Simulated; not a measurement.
Subject: the energy of the reaction between neutral defects in C (diamond, Fd-3m). Reaction: 7 C (graphite) → cell A. Negative: the products are lower in energy.

Cell A: a supercell of 8 sites of C (diamond, Fd-3m) with one empty C site amid 4 C; spin state with PBE: run without spin, k-point mesh 8×8×8.
```
C
1.0
    3.55689     0.00000     0.00000
    0.00000     3.55689     0.00000
    0.00000     0.00000     3.55689
C
7
Direct
  0.26476   0.26476   0.26476
  0.00000   0.50000   0.50000
  0.26476   0.73524   0.73524
  0.50000   0.00000   0.50000
  0.73524   0.26476   0.73524
  0.50000   0.50000   0.00000
  0.73524   0.73524   0.26476
```

Reference: C (graphite, P6₃/mmc), 4 atoms in the cell, k-point mesh 18×18×6 on the run's own vectors. Conventional cell: a = b = 2.4650 Å, c = 6.7419 Å, α = β = 90.00°, γ = 120.00°.

Plane-wave PAW calculations with the program, its default PAW set, cutoff 420 eV, 500 eV for r2SCAN. The structures are at rest with PBE+D3(BJ), within the held lattices; other levels are single points on them. HSE06 runs on coarser k-point meshes, mended by the PBE difference between the two meshes. Some cells are metallic or hold partly filled levels, where a hybrid on a coarse mesh is less sure. Neutral cells; Fermi-Dirac smearing of at most 0.05 eV in the solids, energies taken to zero width. The lattices are those relaxed with PBE+D3(BJ), so at other levels the solids can be strained, which adds to the spread. A dispersion term (D3(BJ), or D4 for r2SCAN) was computed beside these levels and is taken off wherever the name lacks it. Nuclei at rest; no vibrational terms. No structure search was made; lower ones may exist. No correction for cell size. Cell A has symmetry P-43m and got no random move, so less symmetric positions, which may lie lower, weren't tried.

Problem. Predict the value from r2SCAN+D4.

Solution. 6.32 eV, for 7 C (graphite) → cell A.

Problem. What do the other levels give, and how wide is the spread?

Solution. 
```csv
Method,value (eV),less r2SCAN+D4
PBE,6.18,-0.14
PBE+D3(BJ),6.00,-0.32
HSE06,6.69,0.37
```

The levels span 0.69 eV, from PBE+D3(BJ) (6.00) to HSE06 (6.69).
